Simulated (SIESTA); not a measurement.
Input and output of a self-consistent single point for PdIn (P1, 2 atoms in the cell) (SIESTA).

Method: GGA revPBE, numerical atomic orbitals TZP, PseudoDojo PBE standard norm-conserving potentials (rewritten from UPF to PSML) run with SIESTA.

```yaml
crystal:
  lattice:
    - [3.25000, 0.00000, 0.00000]
    - [0.00000, 3.25000, 0.00000]
    - [0.00000, 0.00000, 3.25000]
  atoms:
    - { symbol: In, position: [0.49495, 0.50150, 0.49350] }
    - { symbol: Pd, position: [0.00505, 0.99850, 0.00650] }
```

Reference input (self-consistent single point, DFT, GGA revPBE, numerical atomic orbitals TZP, PseudoDojo PBE standard norm-conserving potentials (rewritten from UPF to PSML)): XC.functional = GGA; XC.authors = revPBE; potentials = PseudoDojo PBE standard; PAO.BasisSize = TZP; PAO.EnergyShift = 0.005 Ry; MeshCutoff = 300 Ry; kgrid.MonkhorstPack = 10 10 10; OccupationFunction = FD; ElectronicTemperature = 1160.45 K; MaxSCFIterations = 150; SCF.Mixer.Method = Broyden; SCF.Mixer.Weight = 0.1. This run's input differs from it in these lines:

```diff
@@ -26,3 +26,3 @@
 PAO.EnergyShift              0.005 Ry
-MeshCutoff                   300 Ry
+MeshCutoff                   240 Ry
 %block kgrid.MonkhorstPack
```

Output (repeated stretches shortened):

```
        iscf     Eharris(eV)        E_KS(eV)     FreeEng(eV)     dDmax    Ef(eV) dHmax(eV)
   scf:    1    -5481.663752    -5495.217697    -5495.238771  1.236446 -5.056751  5.092705
   scf:    2    -5496.366931    -5495.833518    -5495.855178  0.185118 -4.960462  3.881888
   scf:    3    -5496.549103    -5496.365972    -5496.389324  0.326390 -4.757898  1.360706
   scf:    4    -5496.316042    -5496.371299    -5496.393838  0.121583 -4.957235  1.204147
   scf:    5    -5496.431144    -5496.416775    -5496.440129  0.061076 -4.890970  0.046695
   scf:    6    -5496.414348    -5496.415782    -5496.439058  0.007608 -4.912362  0.207274
   scf:    7    -5496.416962    -5496.416835    -5496.440256  0.009708 -4.898362  0.009006
   scf:    8    -5496.416848    -5496.416842    -5496.440258  0.000293 -4.898792  0.003026
   scf:    9    -5496.416847    -5496.416845    -5496.440258  0.000180 -4.899109  0.000612
   scf:   10    -5496.416845    -5496.416845    -5496.440258  0.000014 -4.899102  0.000427
SCF Convergence by DM+H criterion
max |DM_out - DM_in|         :     0.0000137350
max |H_out - H_in|      (eV) :     0.0004274863
SCF cycle converged after 10 iterations

Using DM_out to compute the final energy and forces

siesta: E_KS(eV) =            -5496.4168

siesta: E_KS - E_eggbox =     -5496.4168

siesta: Atomic forces (eV/Ang):
     1    0.174227   -0.052368    0.224988
     2   -0.169037    0.051068   -0.218895
   Tot    0.005190   -0.001300    0.006093
   Max    0.224988
   Res    0.164729    sqrt( Sum f_i^2 / 3N )
   Max    0.224988    constrained

Stress tensor Voigt[x,y,z,yz,xz,xy] (kbar):      -81.11      -81.62      -80.81        0.51       -1.73        0.43
(Free)E + p*V (eV/cell)    -5494.7009
Target enthalpy (eV/cell)    -5496.4403

siesta: Program's energy decomposition (eV):
siesta: FreeEng =     -5496.440258

   [... lines left out ...]
siesta:    -0.050625    0.000269   -0.001081
siesta:     0.000269   -0.050944    0.000316
siesta:    -0.001081    0.000316   -0.050436

siesta: Cell volume =         34.328125 Ang**3

siesta: Pressure (static):
siesta:                Solid            Molecule  Units
siesta:           0.00055185          0.00049474  Ry/Bohr**3
siesta:           0.05066819          0.04542465  eV/Ang**3
siesta:          81.17938735         72.77831181  kBar
```

The run converged in 10 iterations. Against the reference run the free energy drops by 2.0 meV/atom, the pressure moves little (8.14 to 8.12 GPa) and the largest force stays at 0.289 eV/Å.

The starting cell has typed, rounded lattice constants, without a prior relaxation at this level. Its atoms were displaced at random from the sites of space group no. 221. Spin polarisation is off. Values carry the incompleteness of an atom-centred basis.

Cost on one core of a shared machine: roughly 2 min.
